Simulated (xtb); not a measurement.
xtb 6.7.1, GFN2-xTB: W(NtBu)(S)(OMe)2 (C[O][W](=[S])(=[N]C(C)(C)C)[O]C), 26 atoms. The geometry is a generated start, not checked to be a minimum at this level.

```yaml
method: GFN2-xTB
"--acc": 1 (default)
"--etemp (K)": 300 (default)
detailed input (--input): "none: ANC optimiser, Lindh (1995) Hessian, microcycle=20, maxdispl=1.0, hlow=0.01 (default)"
basis_functions: 71
valence_electrons: 68
```

```xyz
26

W      1.2962    -0.4424     0.8548
N     -0.1191    -0.0885    -0.1613
C     -1.3500     0.5565    -0.4674
C     -2.3284     0.2562     0.6834
C     -1.0750     2.0729    -0.5276
C     -1.9314     0.0626    -1.8014
H     -3.2752     0.7692     0.5334
H     -2.5056    -0.8174     0.7425
H     -1.8743     0.5841     1.6199
H     -2.0045     2.6350    -0.5769
H     -0.5200     2.3557     0.3728
H     -0.4709     2.3066    -1.4017
H     -2.8753     0.5581    -2.0108
H     -1.2349     0.2694    -2.6104
H     -2.0964    -1.0116    -1.7534
S      0.8741     0.4945     2.7993
O      1.3951    -2.2720     1.1833
C      0.7925    -3.5306     1.1737
H      0.3370    -3.7253     0.1873
H      1.5391    -4.3070     1.3836
H      0.0105    -3.5691     1.9484
O      2.8184     0.4120     0.2280
C      3.5108     1.4065    -0.4621
H      3.1422     2.3966    -0.1486
H      4.5852     1.3391    -0.2421
H      3.3595     1.2892    -1.5466
```

Charge 0 and multiplicity 1 are set for this test and not shown to be the ground state.

The structure is relaxed from this start with --opt LEVEL for the levels crude, sloppy, loose, lax, normal, tight, vtight, extreme, once each. Up to the end of the extreme run atoms move by at most 0.52 Å along an axis.

**Question.** Choose the cheapest level whose final energy lies within 1 meV of that of extreme.

**Answer.** tight: 38 cycles against 68, ending 0.20 meV above.

```json
[
 {"level": "crude", "cycles": "1", "energy above the extreme run (meV)": "15", "gradient norm (eV/Å)": "0.16"},
 {"level": "sloppy", "cycles": "1", "energy above the extreme run (meV)": "15", "gradient norm (eV/Å)": "0.16"},
 {"level": "loose", "cycles": "1", "energy above the extreme run (meV)": "15", "gradient norm (eV/Å)": "0.16"},
 {"level": "lax", "cycles": "12", "energy above the extreme run (meV)": "5.0", "gradient norm (eV/Å)": "0.063"},
 {"level": "normal", "cycles": "22", "energy above the extreme run (meV)": "1.6", "gradient norm (eV/Å)": "0.037"},
 {"level": "tight", "cycles": "38", "energy above the extreme run (meV)": "0.20", "gradient norm (eV/Å)": "0.017"},
 {"level": "vtight", "cycles": "55", "energy above the extreme run (meV)": "0.031", "gradient norm (eV/Å)": "0.0089"},
 {"level": "extreme", "cycles": "68", "energy above the extreme run (meV)": "—", "gradient norm (eV/Å)": "0.0014"}
]
```
